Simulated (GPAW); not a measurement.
GPAW run on Cu₃N (Pm-3m, 4 atoms in the cell): self-consistent single point.

Computed with LDA (Perdew-Wang 92), GPAW PAW datasets LDA (gpaw-data 1.0.1) (plane waves; GPAW).

```xyz
4
Lattice="3.7499 0.0000 0.0000 0.0000 3.7499 0.0000 0.0000 0.0000 3.7499" Properties=species:S:1:pos:R:3 pbc="T T T"
Cu     0.0000     0.0000     1.8749
Cu     1.8749     0.0000     0.0000
Cu     0.0000     1.8749     0.0000
N      0.0000     0.0000     0.0000
```

Reference input (self-consistent single point, DFT PBE, plane waves, GPAW PAW datasets PBE (gpaw-data 1.0.1)): mode = pw; ecut = 950 eV; xc = PBE; kpts = 6 6 6; mesh shift (steps) = 0 0 0; occupations.name = fermi-dirac; occupations.width = 0.136 eV; nbands = -6; convergence.forces = 0.001 eV/Å; convergence.bands = -4; symmetry.symmorphic = false; symmetry.tolerance = 0.0005. This run's input differs from it in these lines:

```diff
@@ -15,7 +15,7 @@
 calc = GPAW(mode={'name': 'pw', 'ecut': 950},
-            xc='PBE',
+            xc='LDA',
             kpts={'size': (6, 6, 6), 'gamma': True},
             occupations={'name': 'fermi-dirac', 'width': 0.136},
-            nbands=-6,
-            convergence={'forces': 0.001, 'bands': -4},
+            nbands=-10,
+            convergence={'forces': 0.001},
             symmetry={'symmorphic': False, 'tolerance': 0.0005},
```

Its files differ too (potentials: GPAW PAW datasets LDA (gpaw-data 1.0.1)).

Log, with long lists cut:

```
     iter     time        total  log10-change:
                         energy   eigst   dens  force
iter:   1 --:--:--   -26.881803
iter:   2 --:--:--   -25.079350   -1.21  -1.18
iter:   3 --:--:--   -22.382659   -0.56  -1.28
iter:   4 --:--:--   -22.300356   -2.62  -1.65
iter:   5 --:--:--   -22.300437   -1.82  -1.75
iter:   6 --:--:--   -22.493579   -1.11  -1.79
iter:   7 --:--:--   -22.178866   -2.10  -1.70
iter:   8 --:--:--   -22.146230   -2.53  -2.25
iter:   9 --:--:--   -22.144490   -3.63  -2.87
iter:  10 --:--:--   -22.144570c  -4.78  -3.24
iter:  11 --:--:--   -22.144199c  -4.75  -3.34
iter:  12 --:--:--   -22.144194c  -6.26  -3.81
iter:  13 --:--:--   -22.144192c  -6.96  -3.83
iter:  14 --:--:--   -22.144160c  -6.61  -4.14c
iter:  15 --:--:--   -22.144169c  -7.63c -4.38c
iter:  16 --:--:--   -22.144162c  -7.59c -4.56c -28.37c
Converged after 16 iterations.

Dipole moment: (-0.000000, 0.000000, 0.000000) |e|*Ang

Energy contributions relative to reference atoms: (reference = -136324.165586)

Kinetic:        -16.398153
Potential:       +9.673003
External:        +0.000000
XC:             -15.746592
Entropy (-ST):   -0.024951
Local:           +0.340055
SIC:             +0.000000
--------------------------
Free energy:    -22.156638
Extrapolated:   -22.144162

Showing only first 2 kpts
 Kpt  Band  Eigenvalues  Occupancy
  0    17      3.66118    2.00000
  0    18      3.71572    2.00000
  0    19      6.82247    0.00054
  0    20     11.06570    0.00000

  1    17      3.74634    2.00000
  1    18      3.74634    2.00000
  1    19      7.10929    0.00007
  1    20      9.96910    0.00000

Fermi level: 5.70510

No gap
No difference between direct/indirect transitions
Energy (eV): -22.144162

Forces in eV/Ang:
  0 Cu    0.00000    0.00000   -0.00000
  1 Cu   -0.00000   -0.00000    0.00000
  2 Cu   -0.00000   -0.00000    0.00000
  3 N     0.00000    0.00000    0.00000

Stress tensor:
     0.009820     0.000000     0.000000
     0.000000     0.009820     0.000000
     0.000000     0.000000     0.009820
Stress (GPa, Voigt): [1.5733 1.5733 1.5733 0.     0.     0.    ]
```

The run converged in 16 iterations. GPAW prints stress with tension positive. 

At such cutoffs GPAW's stress carries a finite-basis (Pulay) error, which enters relaxed cells too; its log prints stress with tension positive.

The starting cell comes from a database of computed structures (which also holds hypothetical and non-ambient phases and stackings), without a prior relaxation at this level. Its lattice was rescaled by a random factor within 2.5 % of one. Spin polarisation is off. The run gives no clean gap (levels at the Fermi energy touch, overlap or are partly filled at this smearing), which alone does not show that the compound is a metal.
